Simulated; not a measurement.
# (Sr,Ca)SnO3: CaSn2SrO6

A 20-atom cell of (Sr,Ca)SnO3 started in the GdFeO3-type perovskite structure, site fractions Sr 0.500, Ca 0.500, short-range order +0.33 in the first shell of the mixed sites (0 is random, a negative value favours unlike neighbours), space group Pmc2_1 at the end, an ordered arrangement that its symmetry holds.

Values marked by level come from PBE (plane waves to 420 eV, PAW); PBE with spin-orbit coupling (plane waves to 420 eV, PAW); HSE06 (plane waves to 420 eV, PAW). Geometries and values that name no level are of the first. Values not marked SOC have no spin–orbit coupling. Its k-point mesh 4×4×3, Fermi–Dirac width 0.01 eV. HSE06 ran on meshes of its own (3×3×2); its edges and gaps are taken over the mesh and over extra points off it, mostly where PBE has its edges.

The volume per atom comes out as 13.29 Å³ and the O–Sn bonds comes out as 2.096 Å on average, from 2.081 to 2.115 (24). The Ca–O bonds is 2.579 Å on average, from 2.367 to 2.801 (16). The Ca–Sn bonds is 3.494 Å on average, from 3.281 to 3.745 (16), the Sn–Sr bonds comes out as 3.535 Å on average, from 3.359 to 3.751 (16) and the PBE gap over the mesh and listed points off it is 2.02 eV. The HSE06 gap (3×3×2 mesh) comes out as 3.43 eV. The PBE+SOC gap over the mesh and listed points off it is 2.02 eV.

```
CELL_PARAMETERS angstrom
      0.00000     0.00000     5.67480
      5.78433     0.00000     0.00000
      0.00000     8.09784     0.00000
ATOMIC_POSITIONS crystal
  Ca 0.00901 0.54999 0.25000
  Sr 0.98805 0.45962 0.75000
  Sr 0.51195 0.95962 0.75000
  Ca 0.49099 0.04999 0.25000
  Sn 0.99903 0.00131 0.00459
  Sn 0.50097 0.50131 0.00459
  Sn 0.50097 0.50131 0.49541
  Sn 0.99903 0.00131 0.49541
  O  0.20317 0.29590 0.44472
  O  0.79538 0.70744 0.54089
  O  0.70462 0.20744 0.54089
  O  0.29683 0.79590 0.44472
  O  0.29683 0.79590 0.05528
  O  0.70462 0.20744 0.95911
  O  0.79538 0.70744 0.95911
  O  0.20317 0.29590 0.05528
  O  0.89808 0.96086 0.25000
  O  0.08001 0.02022 0.75000
  O  0.41999 0.52022 0.75000
  O  0.60192 0.46086 0.25000
```
